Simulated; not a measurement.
Start of a relaxation of a one-dimensional Au body, 12 atoms a period:

```
CELL_PARAMETERS angstrom
     16.50000     0.00000     0.00000
      0.00000    16.50000     0.00000
      0.00000     0.00000     4.84974
ATOMIC_POSITIONS crystal
  Au 0.66205 0.50000 0.00000
  Au 0.64034 0.58102 0.50000
  Au 0.58102 0.64034 0.00000
  Au 0.50000 0.66205 0.50000
  Au 0.41898 0.64034 0.00000
  Au 0.35966 0.58102 0.50000
  Au 0.33795 0.50000 0.00000
  Au 0.35966 0.41898 0.50000
  Au 0.41898 0.35966 0.00000
  Au 0.50000 0.33795 0.50000
  Au 0.58102 0.35966 0.00000
  Au 0.64034 0.41898 0.50000
```

These are PBE (plane waves to 420 eV, PAW) values and carry that method's errors. Mesh 1×1×14. No spin polarisation. Periodic along z alone, with about 11 Å of vacuum beside it. A hypothetical model. Values not marked SOC lack spin–orbit coupling. Fermi–Dirac width 0.05 eV. Atoms and the period relax within the symmetry of the starting hollow tube; less symmetric shapes were not tried and may lie lower.

Task: What does it relax into, and how much energy is released?

Result: The free energy falls by 0.332 eV a period.

```
CELL_PARAMETERS angstrom
     16.50000     0.00000     0.00000
      0.00000    16.50000     0.00000
      0.00000     0.00000     4.69762
ATOMIC_POSITIONS crystal
  Au 0.66860 0.50000 0.00000
  Au 0.64601 0.58430 0.50000
  Au 0.58430 0.64601 0.00000
  Au 0.50000 0.66860 0.50000
  Au 0.41570 0.64601 0.00000
  Au 0.35399 0.58430 0.50000
  Au 0.33140 0.50000 0.00000
  Au 0.35399 0.41570 0.50000
  Au 0.41570 0.35399 0.00000
  Au 0.50000 0.33140 0.50000
  Au 0.58430 0.35399 0.00000
  Au 0.64601 0.41570 0.50000
```
